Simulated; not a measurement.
**TiSi2: response to strain**

The parent structure is TiSi₂ (space group Cmcm, No. 63).

```xyz
6
Lattice="1.7731 -6.7817 0.0000 1.7731 6.7817 0.0000 0.0000 0.0000 3.5798" Properties=species:S:1:pos:R:3 pbc="T T T"
Si     1.7731    -5.9791     2.6849
Si     1.7731     5.9791     0.8950
Si     1.7731     3.3870     2.6849
Si     1.7731    -3.3870     0.8950
Ti     1.7731    -1.3996     2.6849
Ti     1.7731     1.3996     0.8950
```

Cartesian axes are those of the cell as printed.

Strains are applied to the cell and any free atomic positions relax; under biaxial strain the out-of-plane vector relaxes too.

Method: PBE, PAW, 420 eV (scalar-relativistic without spin-orbit coupling).

Notes on the quantities. pressure: mean of the normal stresses, compression positive.

```csv
change,space group,pressure,volume per atom
base,Cmcm (No. 63),0.0 GPa,14.35 Å³
"biaxial strain +1.06 %, plane normal [001], relaxed out of plane",Cmcm (No. 63),-1.7 GPa,14.57 Å³
uniaxial strain ε_xx = +4.78 %,Cmcm (No. 63),-5.8 GPa,15.03 Å³
tensor shear ε_yz = −0.83 %,C2/m (No. 12),0.0 GPa,14.35 Å³
```

Without a gap, meshes like the base's 14×14×13 leave anisotropic stresses uncertain by several tenths of a GPa, and small strain energies with them. Stability against distortions was not tested. All final runs are without spin polarisation.
